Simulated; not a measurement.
Take WS2 in the 2H-MoS2 type structure (space group P6_3/mmc, No. 194; a = 3.154 Å, c = 12.137 Å; layered, stacked along the Cartesian z axis) as the base. Axes: x lies along a and z along c of the hexagonal cell.

Level of theory: PBE-D3(BJ)/PAW, no spin-orbit coupling.

Perturbation: uniaxial strain ε_xx = −1.42 %, all other strain components held at zero; the atoms relax in the strained cell.

Problem. Predict the stress tensor and what it implies for the stiffness.

Solution. Stress of the strained cell less that of the base (GPa, compression positive):
```
   3.81    0.00    0.00
   0.00    0.75    0.00
   0.00    0.00    0.16
```

Then −Δσ_ii/ε with ε = -0.0142 gives secant stiffness values (nonlinear terms included at this strain): C11 ≈ 268 GPa and C12 ≈ 53 GPa.

No phonon test of stability was made.
